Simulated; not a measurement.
**Bi2Se3 under a change: holes 2.0×10^21 cm⁻³**

Consider Bi2Se3 (space group R-3m, No. 166; a = 4.144 Å, c = 28.448 Å (hexagonal axes)).

Perturbation: 0.282 holes added to each primitive cell (5 atoms), a density of 2.0×10^21 cm⁻³, with a uniform compensating background at fixed cell and a 300 K Fermi–Dirac width.

The values are results of PBE-D3(BJ)/PAW, no spin-orbit coupling, not measurements. k-mesh 13×13×13 (Γ-centred); smearing 0.0259 eV (Fermi–Dirac).

```csv
quantity,base,changed,shift
gap between the host's bands,0.16 eV,0.23 eV,+0.07 eV
gap character,direct at Γ,direct at Γ,–
largest internal atomic displacement,–,0.011 Å,–
Fermi level relative to the doped band's edge (positive inside the band; to 0.05 eV),–,+0.50 eV,–
```

Carriers are added with a uniform compensating background; total energy and stress of such cells depend on the potential's zero and are not compared; many-body gap narrowing is missing at this level. Spin-orbit coupling, missing from these runs, inverts the band edges of Bi2Se3 at Γ and makes it a topological insulator, so the gaps, their character and their shift here are those of the scalar-relativistic model only. Whether these cells are dynamically stable was not tested.
